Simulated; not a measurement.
**A computed series for AlRu: thickness series**

The parent structure is AlRu in the CsCl type structure (space group Pm-3m, No. 221; a = 3.004 Å). Axes: x, y, z lie along the cube axes.

Free-standing slabs (2 atom(s) a layer) normal to [110] with 15 Å of vacuum; in-plane cell held at bulk.

Computed with PBE (plane waves to 420 eV, PAW, no SOC).

Notes on the quantities. layer's space group: with vacuum; excess energy per area of both faces: slab less bulk energy over the cell's area: twice a surface energy; uncertain by up to 0.2 J/m².

```tsv
case	layer's space group	excess energy per area of both faces	thickness between the outermost nuclei	shortest interatomic distance
base	–	–	–	2.601 Å
1 layer	Pmmm (No. 47)	–	–	2.601 Å
2 layers	Pmma (No. 51)	?	2.12 Å	?
3 layers	Pmmm (No. 47)	4.4 J/m²	4.21 Å	2.575 Å
4 layers	Pmma (No. 51)	4.4 J/m²	6.33 Å	2.585 Å
5 layers	Pmmm (No. 47)	4.5 J/m²	8.45 Å	2.582 Å
6 layers	Pmma (No. 51)	4.5 J/m²	10.57 Å	2.585 Å
7 layers	Pmmm (No. 47)	4.5 J/m²	12.70 Å	2.583 Å
```

Q: Some entries are withheld; estimate them.

A: 
- 2 layers, excess energy per area of both faces: 4.73 J/m²
- 2 layers, shortest interatomic distance: 2.580 Å

Slab and bulk use different k-meshes, which limits the precision of the excess energy. Whether these cells are dynamically stable was not tested. All final runs are without spin polarisation.

The program is a first-principles code.
